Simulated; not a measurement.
Consider SnTe in the rock salt structure (space group Fm-3m, No. 225; a = 6.2348 Å). Axes: x, y, z lie along the cube axes.

All numbers come from LDA, PAW, 420 eV (without spin-orbit coupling).

One thing is altered: the cell is compressed by 0.50 % along z with no lateral relaxation, atoms relaxed at fixed cell.

Question: Predict the stress tensor and what it implies for the stiffness.

Answer: Stress of the strained cell less that of the base (GPa, compression positive):
```
   0.01    0.00    0.00
   0.00    0.01    0.00
   0.00    0.00    0.76
```

Then −Δσ_ii/ε with ε = -0.0050 gives relaxed-ion elastic constants: C33 ≈ 151 GPa.

Stability against distortions was not tested.
